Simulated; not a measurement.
Output of an unnamed-code run (abridged):

```
WARN dft: RAYON_NUM_THREADS=1 ignored (pool sized by the plan → 1); use --threads N
Pseudopotentials: kind: paw
Pseudopotential: Mn, paw, valence charge 15
Pseudopotential: Ir, paw, valence charge 17
Crystal: 2 atoms, lattice volume = 25.753 Å³
Basis set: ecut = 420 eV, 505 PW (Γ)
Bands: 22, of which v1, the nominal top of the filled ones, is band 16 counted from 1 (15 counted from 0)
Symmetry: 16 space group operations
Space group: P4/mmm (ITA 123), of the structure as read, at distance tolerance 3.0e-5 Å
Magnetic group: BNS 123.339 (UNI 999), of the structure as read, at distance tolerance 3.0e-5 Å
k-points: 140 of 1296
PAW frozen core: Mn, regenerated for the run's functional, and the local potential with it
PAW frozen core: Ir, regenerated for the run's functional, and the local potential with it
Initial density: superposition of atomic densities (chi_scale 0.1, normalization cell)
Starting moments: Σ|m| = 4 μB on 1 of 2 sites
Initial wavefunctions: pseudopotential atomic-orbital guess
Eigensolver: davidson
Functional: x = slater, c = lda
SCF iter   1: F=—  HF=-15507.088262 eV  |F-HF|=—  |Δ(HF+E_count)|=         —  Δρ=2.47e-1 (↑2.47e-1 ↓1.39e-1)  dr2=3.07e0  dr2_m=8.59e0  M=1.060 μB ∫|m|=1.266 μB  β_m=0.30  ethr=3.10e-3  ⟨swp⟩=4.0  Hψ=22443  notcnv=0
Mixer restart at iter 1: flushing history
all-band conjugate gradients solve this SCF's bands
preconditioner: auto → none
SCF iter   2: F=—  HF=-15504.818531 eV  |F-HF|=—  |Δ(HF+E_count)|=    2.27e0  Δρ=1.22e-1 (↑1.22e-1 ↓1.05e-1)  dr2=4.45e-1  dr2_m=2.96e0  M=1.293 μB ∫|m|=1.555 μB  β_m=0.47  ethr=3.10e-3  ⟨swp⟩=2.3  Hψ=11840  notcnv=0
SCF iter   3: F=—  HF=-15505.712909 eV  |F-HF|=—  |Δ(HF+E_count)|=   8.94e-1  Δρ=1.17e-1 (↑1.17e-1 ↓2.99e-2)  dr2=4.98e0  dr2_m=8.76e-1  M=1.106 μB ∫|m|=1.269 μB  β_m=0.36  ethr=1.39e-3  ⟨swp⟩=3.5  Hψ=14161  notcnv=0
SCF iter   4: F=—  HF=-15504.747415 eV  |F-HF|=—  |Δ(HF+E_count)|=   9.65e-1  Δρ=2.70e-2 (↑1.28e-2 ↓2.70e-2)  dr2=8.40e-2  dr2_m=8.49e-2  M=1.196 μB ∫|m|=1.460 μB  β_m=0.43  ethr=1.39e-3  ⟨swp⟩=3.3  Hψ=14335  notcnv=0
SCF iter   5: F=—  HF=-15504.899503 eV  |F-HF|=—  |Δ(HF+E_count)|=   1.52e-1  Δρ=5.82e-3 (↑3.16e-3 ↓5.82e-3)  dr2=2.10e-2  dr2_m=1.07e-3  M=1.053 μB ∫|m|=1.296 μB  β_m=0.71  ethr=2.62e-4  ⟨swp⟩=2.3  Hψ=11800  notcnv=0
SCF iter   6: F=—  HF=-15504.914390 eV  |F-HF|=—  |Δ(HF+E_count)|=   1.49e-2  Δρ=1.89e-3 (↑1.19e-3 ↓1.89e-3)  dr2=1.57e-3  dr2_m=1.56e-4  M=0.996 μB ∫|m|=1.214 μB  β_m=0.81  ethr=6.56e-5  ⟨swp⟩=2.1  Hψ=9823  notcnv=0
SCF iter   7: F=—  HF=-15504.913881 eV  |F-HF|=—  |Δ(HF+E_count)|=   5.09e-4  Δρ=2.27e-3 (↑2.27e-3 ↓1.38e-3)  dr2=3.55e-3  dr2_m=5.47e-5  M=0.975 μB ∫|m|=1.182 μB  β_m=0.81  ethr=4.90e-6  ⟨swp⟩=2.2  Hψ=10313  notcnv=0
SCF iter   8: F=—  HF=-15504.914065 eV  |F-HF|=—  |Δ(HF+E_count)|=   1.84e-4  Δρ=4.37e-4 (↑3.52e-4 ↓4.37e-4)  dr2=4.99e-6  dr2_m=3.51e-5  M=0.986 μB ∫|m|=1.196 μB  β_m=0.86  ethr=4.90e-6  ⟨swp⟩=2.3  Hψ=9066  notcnv=0
SCF iter   9: F=—  HF=-15504.914063 eV  |F-HF|=—  |Δ(HF+E_count)|=   2.42e-6  Δρ=2.22e-4 (↑2.22e-4 ↓9.96e-5)  dr2=4.31e-6  dr2_m=5.84e-6  M=0.982 μB ∫|m|=1.190 μB  β_m=0.81  ethr=1.56e-8  ⟨swp⟩=2.2  Hψ=10742  notcnv=0
SCF iter  10: F=—  HF=-15504.914063 eV  |F-HF|=—  |Δ(HF+E_count)|=   2.55e-7  Δρ=5.13e-5 (↑5.13e-5 ↓1.13e-5)  dr2=5.51e-7  dr2_m=1.97e-7  M=0.981 μB ∫|m|=1.189 μB  β_m=0.90  ethr=1.35e-8  ⟨swp⟩=1.6  Hψ=7011  notcnv=0
SCF iter  11: F=—  HF=-15504.914063 eV  |F-HF|=—  |Δ(HF+E_count)|=   1.72e-7  Δρ=1.34e-5 (↑1.34e-5 ↓6.02e-6)  dr2=1.73e-8  dr2_m=2.08e-8  M=0.981 μB ∫|m|=1.189 μB  β_m=0.93  ethr=1.72e-9  ⟨swp⟩=2.0  Hψ=7150  notcnv=0
SCF iter  12: F=—  HF=-15504.914063 eV  |F-HF|=—  |Δ(HF+E_count)|=   3.77e-9  Δρ=2.09e-6 (↑2.09e-6 ↓9.32e-7)  dr2=4.09e-10  dr2_m=5.15e-10  M=0.981 μB ∫|m|=1.189 μB  β_m=0.93  ethr=5.40e-11  ⟨swp⟩=2.0  Hψ=8571  notcnv=0
SCF iter  13: F=-15504.914063 eV  HF=-15504.914063 eV  |F-HF|=1.74e-9  |Δ(HF+E_count)|=  2.07e-10  Δρ=1.20e-6 (↑1.20e-6 ↓1.13e-6)  dr2=1.85e-9  dr2_m=7.23e-13  M=0.981 μB ∫|m|=1.188 μB  ethr=1.28e-12  ⟨swp⟩=1.3  Hψ=16586  notcnv=0
SCF 1 converged in 13 iterations: F = -15504.914063 eV  dr2 = 1.85e-9
SCF converged after 13 iterations
Magnetization: 0.9810 μB (16.4905 up, 15.5095 down)
Absolute magnetization: 1.1906 μB (∫|ρ↑−ρ↓|, with the PAW one-centre terms)
Spin contamination: 0.0533 ħ² per cell (⟨S²⟩ above its minimum at these occupations)
Per-site moments (μB) at R_I (Å): [(1.0493290342801906, 1.0805095556948774), (-0.0791821202070476, 1.0805095556948774)]
Free energy (F): -15504.914063 eV
Harris-Foulkes:  -15504.914063 eV  (|F-HF|=1.74e-9)
Internal energy: -15504.835072 eV  (E = F + TS)
E sigma→0 (E₀):  -15504.874567 eV
Entropy (-TS):   -0.078991 eV (-39.496 meV/atom)
Fermi energy:    22.105052 eV
--- Per-component energies (eV) ---
  E_band       = -269.612488
  E_kinetic    = 929.246947
  E_local      = -2722.691510  (includes V_loc(G=0)·N_el)
  E_nonlocal   = 322.244982
  E_hartree    = 1090.737438
  E_xc         = -380.780051
  E_vxc        = -447.070197  (∫ρ·V_xc dr)
  E_paw        = -10192.949648  (= ΣΔE_a)
  E_vpaw       = -532.818519  (= ΣTr[D̂ρ^β])
  E_aug_tail   = 0.000025  (compensation charges beyond the density's cutoff)
  E_ewald      = -4551.438809
  E_core_change = 0.795555  (= ΣΔE_core)
  E_smearing   = -0.078991  (= −TS)
  E_closure    = 0.000000  (closes the sum)
  Σ components = -15504.914063   (vs F -15504.914063, Δ=0.00e0)
--- Forces (eV/Å), atoms counted from 1 ---
  atom   1  Mn     0.00000000     0.00000000     0.00000000
  atom   2  Ir    -0.00000000     0.00000000     0.00000000
  max |Σ_I F_I| component: 6.51e-30 eV/Å
--- Stress (GPa, compression-positive) ---
      -18.122068       0.000000       0.000000
        0.000000     -18.122068       0.000000
        0.000000       0.000000     -17.324362
  P = ⅓ Tr σ = -17.8562 GPa (-178.562 kbar)
  The stress holds the Pulay correction. Without it, at fixed plane waves, as pw.x and ABINIT print it: P = -17.9136 GPa
--- Band table (eV; the first three rows and the last of 280) ---
  k-point 0 ↑: bands = ["-70.4837", "-57.0655", "-27.3450", "-27.0496", "-27.0496", "-26.1552", "-26.0022", "-26.0022", "12.2811", "15.6782", "15.8423", "19.5383", "19.5383", "20.2375", "21.4911", "21.7519", "23.1769", "23.5616", "23.5616", [...]
  k-point 1 ↑: bands = ["-70.4836", "-57.0655", "-27.3366", "-27.0476", "-27.0476", "-26.1669", "-26.0044", "-26.0044", "12.4430", "15.7677", "15.8927", "19.6154", "19.6154", "20.1435", "21.5331", "21.6488", "23.1256", "23.3580", "23.3580", [...]
  k-point 2 ↑: bands = ["-70.4835", "-57.0657", "-27.3143", "-27.0425", "-27.0425", "-26.1974", "-26.0099", "-26.0099", "12.8968", "16.0140", "16.0296", "19.8447", "19.8447", "19.8980", "21.3626", "21.6534", "22.7621", "22.8323", "22.8323", [...]
  k-point 139 ↓: bands = ["-70.4616", "-55.8979", "-27.5490", "-27.5490", "-27.1984", "-25.1522", "-25.1522", "-25.0731", "15.8391", "17.4205", "17.4205", "19.2379", "20.3026", "20.3026", "21.4139", "22.5390", "23.8248", "24.3382", "30.3117", [...]
```

The structure:

```
CELL_PARAMETERS angstrom
      2.65496     0.00000     0.00000
      0.00000     2.65496     0.00000
      0.00000     0.00000     3.65346
ATOMIC_POSITIONS crystal
  Mn 0.50000 0.50000 0.50000
  Ir 0.00000 0.00000 0.00000
```
Moments meant for the start (each program seeds them in its own way; μB, in the order of the atoms Mn Ir): 4.0 0.0.

Question: Write an input that gives this output.

Answer: Other spellings and defaults could give the same log, and not every line can be read from it. The input that was run (DFT, LDA (PW92), plane waves, default PAW files made with PBE):

Unnamed-code input:
```yaml
crystal:
  lattice:
    - [2.654961, 0.000000, 0.000000]
    - [0.000000, 2.654961, 0.000000]
    - [0.000000, 0.000000, 3.653457]
  atoms:
    - { symbol: Mn, position: [0.500000, 0.500000, 0.500000], spin: 4.0 }
    - { symbol: Ir, position: [0.000000, 0.000000, 0.000000] }
basis:
  ecutwfc: 420.0 eV
kpoints:
  mp_grid: { grid: [12, 12, 9] }
hamiltonian:
  xc: lda
  pseudopotentials: { kind: paw }
magnetization:
  spin_polarized: true
scf:
  occupations: { method: fermi_dirac, width: 0.1 eV }
output:
  forces: true
  eigenvalues: true
  stress: true
```

The starting cell comes from a database of computed structures (which also holds hypothetical and non-ambient phases and stackings), without a prior relaxation at this level. Its lattice was rescaled by up to half a per cent. Spin-orbit coupling is off. With one Mn atom in the cell only a parallel order is possible, whereas MnIr in this structure is an antiferromagnet, so the energy, moments and pressure here aren't those of its magnetic ground state. With a pressure of about -18 GPa the cell is away from its equilibrium volume at this level. The unnamed code's pressure includes its estimate of the finite-basis (Pulay) stress.

The unnamed code is a quantum-chemistry and plane-wave program.
